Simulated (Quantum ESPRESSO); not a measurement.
Convergence study of the plane-wave cutoff for HfO₂ (cubic fluorite type, lowered to I4mm by a shifted Hf atom; 3 atoms in the cell)

```
HfO2
1.0
    1.79066    -1.79066     2.53238
    1.79066     1.79066     2.53238
   -1.79066    -1.79066     2.53238
Hf O
1 2
Direct
  0.01974   0.99013   0.99013
  0.50000   0.75000   0.25000
  0.50000   0.25000   0.75000
```

Computed with PBE, PSlibrary PAW (PBE) pseudopotentials (plane waves; Quantum ESPRESSO).

Base settings: ecutwfc = 55 Ry; ecutrho = 330 Ry; occupations = smearing; smearing = fermi-dirac; degauss = 0.00147 Ry; potentials = {Hf: Hf.pbe-spn-kjpaw_psl.1.0.0.UPF, O: O.pbe-n-kjpaw_psl.0.1.UPF}; K_POINTS = automatic 3 3 3 0 0 0; conv_thr = 1e-10 Ry; mixing_beta = 0.3.

Moved along: ecutrho.

The second cell is the first with its lattice scaled by 0.98.

The mesh stays at the base's, so the ladder's end is converged at best in this setting alone.

Only quantities that move along the ladder and can be compared are tabulated; the gap is left out on so coarse a mesh.

The count of work is k-points × plane waves × bands × iterations; it is no time. 

The starting cell has typed, rounded lattice constants, without a prior relaxation at this level. Its lattice was rescaled by up to half a per cent. One atom was moved a little off its site on purpose. In the base run, with a pressure of about -4 GPa the cell is away from its equilibrium volume at this level.

| ecutwfc | free energy less the last step's (meV/atom) | energy of the compressed cell less the first (meV/atom) | pressure (GPa) | largest difference of a force vector from the last step's (eV/Å) | count of work / last |
|---|---|---|---|---|---|
| 19 Ry | 7776.02 | 230.95 | -284.95 | 0.499 | 0.065 |
| 22 Ry | 4181.69 | 57.35 | -193.51 | 0.039 | 0.045 |
| 25 Ry | 2257.66 | -77.30 | -125.40 | 0.252 | 0.054 |
| 28 Ry | 1105.90 | 42.45 | -73.82 | 0.058 | 0.059 |
| 30 Ry | 714.26 | -3.70 | -52.96 | 0.032 | 0.065 |
| 33 Ry | 349.00 | 3.45 | -30.44 | 0.037 | 0.097 |
| 38 Ry | 107.56 | 16.05 | -12.12 | 0.006 | 0.13 |
| 44 Ry | 38.95 | 17.72 | -5.25 | 0.003 | 0.16 |
| 50 Ry | 25.15 | 17.48 | -3.98 | 0.001 | 0.22 |
| 55 Ry | 20.29 | 17.18 | -3.91 | 0.002 | 0.28 |
| 61 Ry | 15.24 | 17.05 | -3.94 | 0.002 | 0.32 |
| 66 Ry | 11.53 | 16.77 | -3.93 | 0.001 | 0.44 |
| 74 Ry | 7.00 | 16.74 | -3.81 | 0.000 | 0.47 |
| 82 Ry | 4.40 | 16.75 | -3.69 | 0.000 | 0.56 |
| 96 Ry | 2.17 | 16.80 | -3.60 | 0.000 | 0.71 |
| 110 Ry | 1.09 | 16.79 | -3.57 | 0.000 | 0.76 |
| 132 Ry | 0.00 | 16.79 | -3.55 | 0.000 | 1.0 |

Coarsest ecutwfc that holds the pressure within 0.5 GPa of the last step, with all finer ones: 50 Ry, at 0.22 of the last step's count of work; the step before is off by 1.7 GPa.

Coarsest ecutwfc that holds the energy of the compressed cell less the first within 2 meV/atom of the last step, with all finer ones: 38 Ry, at 0.13 of the last step's count of work; the step before is off by 13 meV/atom.

State of the free energy at the end of the ladder: still drifting one way, by 2.2 meV/atom over the last two steps, so the last step is no safe reference.

At the lowest cutoff the pressure lies 281 GPa under the last step's, the usual sign of Pulay stress in an incomplete plane-wave basis.
